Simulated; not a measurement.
Surface: C(100) 2x1 dimer surface, 2 rows of 3 dimers, 6 layers, bottom layer H-capped and fixed, every top atom capped by H; cell 10.1 x 7.5 Å; about 4 Å thick over the host's atoms, 24 atoms held. Computed with PBE-D3(BJ) (plane waves to 420 eV, PAW). Sampling: 1x2x1 k points. Some slab states were started with spin and the others were run without it. A thicker slab, a larger cell or a denser mesh can move such energies by a tenth of an eV or more. No zero-point or entropy terms are included. Each state was relaxed from one prepared geometry.

One SiF3 a cell is brought to C(100)-2x1:H. Relaxed result near the molecule:

```csv
atom,x (Å),y (Å),z (Å)
H(14),3.137,0.628,7.368
H(30),3.142,3.147,7.360
H(31),0.644,3.143,7.372
H(46),3.136,5.658,7.370
H(63),5.668,0.629,7.371
H(79),5.669,3.144,7.370
H(95),5.667,5.658,7.371
Si(a0),3.485,2.868,10.280
F(a1),3.984,4.268,9.683
F(a2),1.947,2.676,9.885
F(a3),4.325,1.702,9.576
```

Problem. What is the adsorption energy against the free SiF3 and the slab before, and how much of it is dispersion?

Solution. -0.22 eV (negative: bound); the D3 term gives -0.22 eV of it, the free SiF3 being spin-polarised. Its closest contacts to the rest of the cell: F(a1)...H(30) 2.71 Å, F(a3)...H(14) 2.73 Å, F(a3)...H(63) 2.80 Å.
